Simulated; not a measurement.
Adsorption energy and surface dipole of H on the 1x1 (10-10) surface of wurtzite AlN (cut with top plane Al + N), one in a 2x1 cell, started at the site 'hollow Al', worked from the runs' numbers; total energies count from the potentials' own zero.

Host crystal: wurtzite AlN, with a band gap (PBE, scalar-relativistic without spin-orbit coupling).

Level of theory: PBE (plane waves to 420 eV, PAW).

Slab: 33 atoms, 8.9 Å thick at the start under the adsorbate (thin: gaps and levels are the slab's own); k 3x4x1, smearing 0.01 eV, dipole-corrected; 16 atoms held, the rest relaxed; no symmetry held; spin-polarised, ending with about 1.0 μB a cell; orders that need a larger cell were not tried, no spin-orbit, no U, no dispersion correction. At the end it is bonded to N. In PBE it is, or lies within 0.03 eV of, the lowest of the starts that converged.

```json
[
 {"quantity": "slab with the adsorbate", "value": "-14795.830 eV"},
 {"quantity": "clean slab, same cell and mesh", "value": "-14779.726 eV"},
 {"quantity": "reference, ½ H2(g)", "value": "-15.872 eV"},
 {"quantity": "area of the cell", "value": "31.42 Å²"},
 {"quantity": "change of the step from the bottom to the top vacuum level", "value": "0.416 eV"}
]
```

**Question.** What is the adsorption energy against this reference?

**Answer.** E(slab + adsorbate) − E(slab) − E(reference) = -0.23 eV, so in this state the adsorbate is more stable than in the reference, at a coverage of 3.18 a nm².

**Question.** What dipole does adsorption add to the slab along the outward normal (Helmholtz relation, ε₀ = 0.005526 e/(V·Å))?

**Answer.** p = −ε₀·A·ΔV = -0.072 e·Å = -0.35 D; its negative end points to the vacuum, which raises the vacuum level.
